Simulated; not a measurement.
LiF, response to strain

Consider LiF in the rock salt structure (space group Fm-3m, No. 225; a = 4.0079 Å).

Strains are applied to the cell and any free atomic positions relax.

Method: PBEsol (PAW; 420 eV plane waves; no spin-orbit coupling).

```csv
case,band gap,electron mass,volume per atom,width of the top valence band
base,9.05 eV,0.88 mₑ (at Γ),8.05 Å³,1.04 eV
isotropic strain −2.50 %,9.76 eV,0.94 mₑ (at Γ),7.46 Å³,1.16 eV
isotropic strain −1.00 %,9.32 eV,0.91 mₑ (at Γ),7.81 Å³,1.08 eV
isotropic strain −0.50 %,9.18 eV,0.89 mₑ (at Γ),7.93 Å³,1.06 eV
isotropic strain +0.50 %,8.92 eV,0.88 mₑ (at Γ),8.17 Å³,1.01 eV
isotropic strain +1.00 %,8.79 eV,0.87 mₑ (at Γ),8.29 Å³,0.99 eV
isotropic strain +1.50 %,?,0.86 mₑ (at Γ),8.41 Å³,0.97 eV
isotropic strain +2.00 %,8.54 eV,0.85 mₑ (at Γ),8.54 Å³,0.95 eV
isotropic strain +2.50 %,8.42 eV,0.84 mₑ (at Γ),8.67 Å³,?
isotropic strain +3.00 %,8.30 eV,0.84 mₑ (at Γ),8.79 Å³,0.91 eV
```

**Question.** Some entries are withheld; estimate them.

**Answer.** 
- isotropic strain +1.50 %, band gap: 8.66 eV
- isotropic strain +2.50 %, width of the top valence band: 0.93 eV

Effective masses come from finite differences of ±0.01 Å⁻¹. Semilocal Kohn–Sham gaps tend to fall short of experiment. Whether these cells are dynamically stable was not tested.
